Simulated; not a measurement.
An input (PBE, PAW, cutoff 420 eV, scalar-relativistic without spin-orbit coupling):

Input:
```yaml
crystal:
  lattice:
    - [3.2408022201, 0, 0]
    - [-1.62040111, 2.8066170512, 0]
    - [0, 0, 3.1953711827]
  atoms:
    - { symbol: Mo, position: [0, 0, 0] }
    - { symbol: P, position: [0.6666666667, 0.3333333333, 0.5] }
basis: { ecutwfc: 420, ecutrho_ratio: 4, xc_grid: 2, fft_grid_basis: typed }
kpoints: { mp_grid: { grid: [16, 16, 15] } }
hamiltonian:
  xc: pbe
  dispersion: none
  pseudopotentials: { kind: paw }
scf: { occupations: { method: fermi_dirac, width: 0.05 } }
relax: { f_tol: 0.005, max_steps: 50, cell: { stress_tol: 0.01, sigma_target: [0, 0, -1, 0, 0, 0] } }
output: { forces: true, stress: true }
checkpoint: { write: state.ck, write_every: 1000 }
```

Question: Which symmetry and how many k-points will the program report, and about how many plane waves at Γ?

Answer: Space group P-6m2 (ITA 187) with 12 operations, k-points 240 of 3840, and 575 plane waves at Γ.

Question: And the relaxed lattice constants a and c?

Answer: a = 3.239 Å and c = 3.202 Å, at a pressure of -0.33 GPa (compression positive).

Load acts through the strain it causes; cell and atoms are relaxed under it. sigma_target is in GPa, compression positive, in the order xx, yy, zz, yz, xz, xy. Stability under load was not tested beyond the relaxation. All final runs are without spin polarisation. The cell was made from MoP (space group P-6m2, No. 187) by this change: uniaxial stress, 1 GPa tension along z.
